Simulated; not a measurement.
## LiTaO3: pressure series

The reference is LiTaO3 (space group R3c, No. 161; a = 5.191 Å, c = 13.914 Å (hexagonal axes)).

Cell and atoms are relaxed at each pressure.

Levels (PAW, earlier PAW set): PBE (420 eV, spin-orbit coupling left out); r2SCAN (500 eV, no SOC).

The base cell above is that of PBE; each level relaxes its own structures.

```tsv
case	volume per atom, PBE	volume per atom, r2SCAN
pressure −2 GPa	11.02 Å³	10.67 Å³
pressure −1 GPa	10.92 Å³	?
pressure 0.3 GPa	10.80 Å³	10.48 Å³
pressure 0.7 GPa	10.76 Å³	?
pressure 1.5 GPa	10.69 Å³	10.39 Å³
pressure 3 GPa	10.57 Å³	10.28 Å³
pressure 5 GPa	10.42 Å³	10.15 Å³
pressure 7.5 GPa	10.25 Å³	?
pressure 10 GPa	10.09 Å³	?
```

What belongs in the blanks?


- pressure −1 GPa, volume per atom, r2SCAN: 10.58 Å³
- pressure 0.7 GPa, volume per atom, r2SCAN: 10.45 Å³
- pressure 7.5 GPa, volume per atom, r2SCAN: 9.99 Å³
- pressure 10 GPa, volume per atom, r2SCAN: 9.85 Å³

PBE lies above r2SCAN in every row, by 0.24 Å³ to 0.35 Å³. They put the cases in the same order.

Load acts through the strain it causes; cell and atoms are relaxed under it. No phonon test of stability was made. No other phases were tried under pressure.
